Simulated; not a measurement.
# A computed series for HfO2: carrier doping

Take HfO2 (space group P4_2/nmc, No. 137; a = 3.604 Å, c = 5.264 Å) as the base.

Carriers are added at fixed cell with a uniform background; the Fermi–Dirac width is that of 300 K.

Computed with DFT with PBE, PAW potentials and a 420 eV plane-wave cutoff, no spin-orbit coupling.

Notes on the quantities. Fermi level from band edge: Fermi level relative to the doped band's edge (positive inside the band; to 0.05 eV).

| variant | gap between the host's bands | Fermi level from band edge | largest internal atomic displacement |
|---|---|---|---|
| undoped | 4.67 eV | – | – |
| electrons 3.0×10^21 cm⁻³ | 4.66 eV | +0.40 eV | – |
| electrons 7.0×10^21 cm⁻³ | 4.67 eV | +0.50 eV | 0.012 Å |
| electrons 1.0×10^22 cm⁻³ | 4.67 eV | +0.55 eV | 0.016 Å |
| electrons 2.0×10^22 cm⁻³ | 3.51 eV | +0.70 eV | 0.299 Å |
| holes 3.0×10^21 cm⁻³ | 4.74 eV | +0.10 eV | 0.012 Å |
| holes 7.0×10^21 cm⁻³ | 4.77 eV | +0.15 eV | 0.040 Å |
| holes 1.0×10^22 cm⁻³ | 3.86 eV | +0.55 eV | 0.293 Å |
| holes 2.0×10^22 cm⁻³ | 4.27 eV | +0.70 eV | 0.299 Å |

Carriers are added with a uniform compensating background; total energy and stress of such cells depend on the potential's zero and are not compared; many-body gap narrowing is missing at this level. Spin-orbit coupling, missing from the scalar runs, can matter with Hf. Whether these cells are dynamically stable was not tested. This is not the structure that HfO2 has at room temperature and ambient pressure.
